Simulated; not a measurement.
The reference is ZrN in the rock salt structure (space group Fm-3m, No. 225; a = 4.586 Å).

One thing is altered: full substitution Zr → Y; the structure is relaxed again.

Levels (PAW): r2SCAN (500 eV, spin-orbit coupling left out); HSE06+SOC (420 eV, spin-orbit coupling included).

The geometry is relaxed with r2SCAN.

| Quantity | Value |
|---|---|
| r2SCAN lowest conduction level above the VBM at special points | X 0.58 eV; U 2.86 eV; K 2.86 eV; Γ 3.56 eV |
| r2SCAN valence-band top at Γ | 0.00, 0.00, 0.00 eV |

With HSE06+SOC at the same geometry, the lowest conduction level above the VBM at special points goes from X 0.58 eV; U 2.86 eV; K 2.86 eV; Γ 3.56 eV to X 1.07 eV; U 3.48 eV; K 3.48 eV; Γ 4.27 eV; the valence-band top at Γ (three highest Kramers pairs, from the VBM) changes from 0.00, 0.00, 0.00 eV to 0.00, 0.00, -0.07 eV. The threefold valence maximum splits by Δso ≈ 0.07 eV.

Single points use the geometry relaxed with r2SCAN. The hybrid gap comes from the SCF mesh plus the semilocal run's edge points and a few special points and is an upper bound. The spin-orbit shifts are approximate. The levels and masses belong to the bands next to the band gap. No phonon test of stability was made. The runs without spin-orbit coupling are not spin-polarised. An odd electron count without spin: ZrN.
